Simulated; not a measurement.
InP under load (space group R3m), r2SCAN with spin-orbit coupling, rigid bands run with an electronic-structure code. Condition of this run: uniaxial stress along [111] of 2 GPa (compression positive) (the target of the relaxation). Band gap 0.97 eV, N_c = 6.18e17 cm⁻³ and N_v = 9.54e18 cm⁻³ at 300 K, conductivity masses of 0.0874 mₑ (electrons) and 0.353 mₑ (holes). Take k_BT = 0.02585 eV.

Question: What thermal injection velocity √(2k_BT/πm) limits a ballistic channel?

Answer: 1.82e7 cm/s for electrons and 9.06e6 cm/s for holes, a ratio of √(m_h/m_e) = 2.01, for dilute carriers.

Question: Find the intrinsic carrier density and the intrinsic Fermi level.

Answer: n_i = √(N_c N_v) exp(−E_g/2k_BT) = 2.43e18 × exp(−18.76) = 1.7e10 cm⁻³. The level lies (k_BT/2) ln(N_v/N_c) = 35 meV from mid-gap (positive towards the conduction band). Each 0.1 eV added to the gap lowers n_i by a factor of 6.9.

Question: A film of it is 5 nm thick. Estimate the confinement energies in an infinite well.

Answer: ħ²π²/(2m t²) = 0.376 eV·nm²/(m/mₑ × t²) gives 172 meV for electrons and 42.6 meV for holes, so the gap would widen to about 1.18 eV. Finite barriers and nonparabolic bands lower this, and with several valleys or bands the heaviest mass along the normal sets the lowest level, not this average.

Rigid bands with the computed gap; masses take one relaxation time for all states and are averages over directions. Under this stress holes are much lighter along [111] than across it, so their velocity and confinement energy depend strongly on the channel's direction and the film's orientation.
